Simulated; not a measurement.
Levels about the gap of amorphous Ti₂₀O₃₉Cl₂ (61 atoms in a cell of 783 Å³, 3.50 g/cm³; zone centre alone, so wide bands show as single levels with stretches between that a denser mesh fills), at the geometry that PBE relaxed, where it gives 0.1 GPa on a denser mesh. The participation number counts the atoms over which a state spreads; weights are charges in smoothed Voronoi cells. The levels come from a single point, so bond lengths are those of that geometry. Method of the levels: PBE, scalar-relativistic without spin-orbit coupling. Sampling: the zone centre alone; Fermi-Dirac width 0.02 eV; no spin polarisation. At PBE the highest filled level is localised (a band-tail or defect state), while the filled levels just below it spread over many more atoms.

A CHGNet melt-quench gave the starting glass, which DFT then relaxed. O atoms were pushed apart under 1.9 Å during the dynamics, to hinder bonds among them. The hot cell started wider than the set density and was brought back towards it in steps. It is the lowest in DFT energy of 2 quenches. It is a model cell: composition and starting density were chosen by hand, and all elements were melted together. No dispersion term was used. Its density started from a set value of 3.54 and ended at 3.50 g/cm³. Cooling (nominally 300 K/ps over its main leg) ran many orders faster than in experiment, which tends to leave more defects and strain. Values belong to this one cell and scatter from quench to quench. Volume and shape were free in the relaxation.

| E - E(highest filled), eV | filling | participation number | largest on | weight O | weight Ti | weight Cl |
|---|---|---|---|---|---|---|
| -0.51 | filled | 25.9 | O, 3 neighbours | 0.88 | 0.08 | 0.04 |
| -0.41 | filled | 25.9 | O, 3 neighbours | 0.89 | 0.07 | 0.04 |
| -0.41 | filled | 16.1 | O, 3 neighbours | 0.92 | 0.07 | 0.01 |
| -0.35 | filled | 17.1 | Cl, 2 neighbours | 0.78 | 0.07 | 0.15 |
| -0.28 | filled | 19.1 | O, 2 neighbours | 0.84 | 0.07 | 0.09 |
| -0.20 | filled | 14.9 | O, 3 neighbours | 0.86 | 0.07 | 0.07 |
| 0.00 | filled | 4.2 | Cl, 2 neighbours | 0.47 | 0.06 | 0.47 |
| 2.53 | empty | 13.8 | Ti, 6 neighbours | 0.17 | 0.82 | 0.01 |
| 2.60 | empty | 6.2 | Ti, 6 neighbours | 0.17 | 0.83 | 0.00 |
| 2.65 | empty | 20.9 | Ti, 5 neighbours | 0.19 | 0.80 | 0.01 |
| 2.71 | empty | 20.1 | Ti, 6 neighbours | 0.17 | 0.82 | 0.01 |
| 2.78 | empty | 17.3 | Ti, 6 neighbours | 0.19 | 0.81 | 0.00 |
| 2.81 | empty | 10.6 | Ti, 7 neighbours | 0.19 | 0.80 | 0.01 |
| 2.82 | empty | 15.4 | Ti, 6 neighbours | 0.17 | 0.82 | 0.01 |

Most localised among these is the filled level at +0.00 eV, shared equally between Cl and O; its largest single part is on a Cl atom, which has 2 neighbours (Ti 2.44 Å, Ti 2.50 Å).
